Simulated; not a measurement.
The parent structure is AlN in the wurtzite structure (space group P6_3mc, No. 186; a = 3.130 Å, c = 5.018 Å). Axes: x lies along a and z along c of the hexagonal cell.

All numbers come from PBE, no SOC.

Now apply this change: the cell is stretched by 2.40 % along x with no lateral relaxation, atoms relaxed at fixed cell.

Question: Predict the stress tensor and what it implies for the stiffness.

Answer: Stress of the strained cell less that of the base (GPa, compression positive):
```
  -8.46    0.00    0.00
   0.00   -2.91    0.00
   0.00    0.00   -2.21
```

Then −Δσ_ii/ε with ε = 0.0240 gives secant stiffness values (nonlinear terms included at this strain): C11 ≈ 352 GPa, C12 ≈ 121 GPa and C13 ≈ 92 GPa.

As a check, the harmonic strain energy −½ V₀ Δσ:ε is 6.7 meV/atom; the computed energy rise is 6.8 meV/atom.

No phonon test of stability was made.
